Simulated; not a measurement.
The parent structure is BeS in the zinc blende structure (space group F-43m, No. 216; a = 4.8757 Å). Axes: x, y, z lie along the cube axes.

Now apply this change: tensor shear ε_yz = −1.84 % (engineering shear γ = -0.0368); the atoms relax in the strained cell.

Levels (PAW, earlier PAW set): PBE (420 eV, no spin-orbit coupling); HSE06 (420 eV, no spin-orbit coupling).

The geometry is relaxed with PBE.

| Item | Result |
|---|---|
| PBE lowest conduction level above the VBM at special points | X 2.97 eV; T 3.01 eV; Σ₀ 4.07 eV; Γ 5.24 eV |

With HSE06 at the same geometry, the lowest conduction level above the VBM at special points becomes X 3.91 eV; T 3.95 eV; Σ₀ 5.09 eV; Γ 6.41 eV (PBE: X 2.97 eV; T 3.01 eV; Σ₀ 4.07 eV; Γ 5.24 eV).

Single points use the geometry relaxed with PBE. The hybrid gap comes from the SCF mesh plus the semilocal run's edge points and a few special points and is an upper bound. The levels and masses belong to the bands next to the band gap. No phonon test of stability was made. Labels are those of the standard path for the cell's own space group.
